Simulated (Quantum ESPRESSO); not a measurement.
Worked example: self-consistent single point of Ca₂In₃Cu (Cm, 6 atoms in the cell) in Quantum ESPRESSO

Method of the run: LDA (PW92), PseudoDojo standard norm-conserving (LDA) pseudopotentials (plane waves; Quantum ESPRESSO).

The input file:

```fortran
&control
 calculation = 'scf'
 prefix = 'pwscf'
 outdir = './work'
 pseudo_dir = './'
 tprnfor = .true.
 tstress = .true.
/
&system
 ibrav = 0
 nat = 6
 ntyp = 3
 ecutwfc = 95
 occupations = 'smearing'
 smearing = 'fd'
 degauss = 0.0036749
/
&electrons
 conv_thr = 1.0d-10
 mixing_beta = 0.4
/
ATOMIC_SPECIES
Ca    40.0780  Ca.upf
In   114.8180  In.upf
Cu    63.5460  Cu.upf
CELL_PARAMETERS bohr
  10.645205205    -4.507979465     0.000000000
  10.645205205     4.507979465     0.000000000
  -9.513440670     0.000000000    10.707226017
ATOMIC_POSITIONS angstrom
Ca    4.630293293    0.000000000    1.648641839
Ca    1.580314985    0.000000000    3.994147479
In    8.058449540    0.000000000    1.805477273
In    4.834596559    0.000000000    4.925017904
In    1.307329134    0.000000000    0.546034347
Cu   -1.714671511    0.000000000    4.078741157
K_POINTS automatic
4 4 3  0 0 0
```

Output, abridged:

```
     Message from routine setup:
     using ibrav=0 with symmetry is DISCOURAGED, use correct ibrav instead
     G-vector sticks info
     --------------------
     sticks:   dense  smooth     PW     G-vecs:    dense   smooth      PW
     Sum        2893    2893    805               128573   128573   19143

     bravais-lattice index     =            0
     lattice parameter (alat)  =      11.5604  a.u.
     unit-cell volume          =    1027.6446 (a.u.)^3
     number of atoms/cell      =            6
     number of atomic types    =            3
     number of electrons       =        78.00
     number of Kohn-Sham states=           47
     kinetic-energy cutoff     =      95.0000  Ry
     charge density cutoff     =     380.0000  Ry
     scf convergence threshold =      1.0E-10
     mixing beta               =       0.4000
     number of iterations used =            8  plain     mixing
     Exchange-correlation= SLA  PW   NOGX NOGC
                           (   1   4   0   0   0   0   0)

     crystal axes: (cart. coord. in units of alat)
               a(1) = (   0.920836  -0.389951   0.000000 )
               a(2) = (   0.920836   0.389951   0.000000 )
               a(3) = (  -0.822935   0.000000   0.926201 )

     reciprocal axes: (cart. coord. in units 2 pi/alat)
               b(1) = (  0.542985 -1.282212  0.482446 )
               b(2) = (  0.542985  1.282212  0.482446 )
               b(3) = ( -0.000000  0.000000  1.079680 )

     ./Ca.upf
     Pseudo is Norm-conserving + core correction, Zval = 10.0
     Using radial grid of 1724 points,  6 beta functions with:

     ./In.upf
     Pseudo is Norm-conserving + core correction, Zval = 13.0
     Using radial grid of 1894 points,  6 beta functions with:

     ./Cu.upf
     Pseudo is Norm-conserving + core correction, Zval = 19.0
     Using radial grid of 1456 points,  6 beta functions with:

     atomic species   valence    mass     pseudopotential
     Ca               10.00    40.07800     Ca( 1.00)
     In               13.00   114.81800     In( 1.00)
     Cu               19.00    63.54600     Cu( 1.00)

      2 Sym. Ops. (no inversion) found

   Cartesian axes

     site n.     atom                  positions (alat units)
         1        Ca     tau(   1) = (   0.7568947   0.0000000   0.2694966  )
         2        Ca     tau(   2) = (   0.2583275   0.0000000   0.6529066  )
         3        In     tau(   3) = (   1.3172810   0.0000000   0.2951338  )
         4        In     tau(   4) = (   0.7902913   0.0000000   0.8050721  )
         5        In     tau(   5) = (   0.2137036   0.0000000   0.0892579  )
         6        Cu     tau(   6) = (  -0.2802902   0.0000000   0.6667347  )

     number of k points=    17  Fermi-Dirac smearing, width (Ry)=  0.0037
                       cart. coord. in units 2pi/alat
        k(    1) = (   0.0000000   0.0000000   0.0000000), wk =   0.0416667
        k(    2) = (   0.0000000   0.0000000   0.3598933), wk =   0.0833333
        k(    3) = (   0.1357463   0.3205531   0.1206115), wk =   0.1666667
   [... 14 lines left out ...]

     Dense  grid:   128573 G-vectors     FFT dimensions: (  72,  72,  90)

     Initial potential from superposition of free atoms

     starting charge      77.9825, renormalised to      78.0000

     Self-consistent Calculation

     iteration #  1     ecut=    95.00 Ry     beta= 0.40
     Davidson diagonalization with overlap
     ethr =  1.00E-02,  avg # of iterations =  7.7

     total energy              =    -930.74287358 Ry
     estimated scf accuracy    <       1.02999949 Ry

     iteration #  2     ecut=    95.00 Ry     beta= 0.40
     Davidson diagonalization with overlap
     ethr =  1.32E-03,  avg # of iterations =  3.9

     total energy              =    -931.20403071 Ry
     estimated scf accuracy    <       1.23987693 Ry

     iteration #  3     ecut=    95.00 Ry     beta= 0.40
     Davidson diagonalization with overlap
     ethr =  1.32E-03,  avg # of iterations =  2.0

     total energy              =    -931.25216148 Ry
     estimated scf accuracy    <       0.15439113 Ry

   [... 9 blocks of this kind left out ...]

     iteration # 13     ecut=    95.00 Ry     beta= 0.40
     Davidson diagonalization with overlap
     ethr =  1.36E-11,  avg # of iterations =  6.4

     total energy              =    -931.29032707 Ry
     estimated scf accuracy    <          4.9E-09 Ry

     iteration # 14     ecut=    95.00 Ry     beta= 0.40
     Davidson diagonalization with overlap
     ethr =  6.31E-12,  avg # of iterations =  2.0

     End of self-consistent calculation

          k = 0.0000 0.0000 0.0000 ( 16023 PWs)   bands (ev):

  -102.3974 -60.2631 -60.2455 -60.2139 -31.7476 -31.7223 -13.0490 -13.0108
   -12.9869 -12.9808 -12.9590 -12.9443  -5.3011  -5.2228  -5.1792  -5.1275
    -5.0804  -5.0248  -4.9593  -4.9343  -4.9249  -4.8980  -4.8534  -4.8451
    -4.8058  -4.7429  -4.7409   0.9996   4.2243   5.5894   6.3925   6.4389
     6.5722   6.6525   6.7712   7.6576   7.9764   8.5076   9.1832   9.2068
     9.9134  10.6728  11.2465  11.7047  12.2267  12.6329  12.9748

          k = 0.0000 0.0000 0.3599 ( 16031 PWs)   bands (ev):

  -102.3974 -60.2631 -60.2455 -60.2139 -31.7472 -31.7227 -13.0345 -13.0104
   -12.9873 -12.9867 -12.9583 -12.9561  -5.3021  -5.2204  -5.1783  -5.1283
    -5.0819  -5.0247  -4.9532  -4.9346  -4.9230  -4.8965  -4.8550  -4.8450
    -4.8079  -4.7479  -4.7468   1.4092   3.3394   5.5911   6.4044   6.4540
     6.5236   6.6614   6.8771   7.3441   8.3051   8.4531   9.5419   9.7015
    10.1825  10.6378  11.3393  11.3807  12.0113  12.4055  12.4216

   [... 15 blocks of this kind left out ...]

     the Fermi energy is     9.3558 ev

!    total energy              =    -931.29032707 Ry
     estimated scf accuracy    <          9.9E-11 Ry
     smearing contrib. (-TS)   =      -0.00186012 Ry
     internal energy E=F+TS    =    -931.28846695 Ry

     The total energy is F=E-TS. E is the sum of the following terms:
     one-electron contribution =    -510.55566066 Ry
     hartree contribution      =     296.48173231 Ry
     xc contribution           =    -193.38936805 Ry
     ewald contribution        =    -523.82517055 Ry

     convergence has been achieved in  14 iterations

     Forces acting on atoms (cartesian axes, Ry/au):

     atom    1 type  1   force =    -0.00133706    0.00000000   -0.00183029
     atom    2 type  1   force =     0.00017752    0.00000000    0.00017406
     atom    3 type  2   force =     0.00281038    0.00000000    0.00430236
     atom    4 type  2   force =    -0.00178861    0.00000000    0.00086551
     atom    5 type  2   force =     0.00601562    0.00000000   -0.00608371
     atom    6 type  3   force =    -0.00587785    0.00000000    0.00257208

     Total force =     0.012244     Total SCF correction =     0.000012

          total   stress  (Ry/bohr**3)                   (kbar)     P=      -47.76
  -0.00030474   0.00000000  -0.00000105          -44.83        0.00       -0.16
   0.00000000  -0.00034175  -0.00000000            0.00      -50.27       -0.00
  -0.00000105   0.00000000  -0.00032746           -0.16        0.00      -48.17

   JOB DONE.
```

The run converged in 14 iterations.

The starting cell comes from a database of computed structures (which also holds hypothetical and non-ambient phases and stackings), without a prior relaxation at this level. Spin polarisation is off. With a pressure of about -5 GPa the cell is away from its equilibrium volume at this level.

Cost on one core of a shared machine: roughly 10 min.
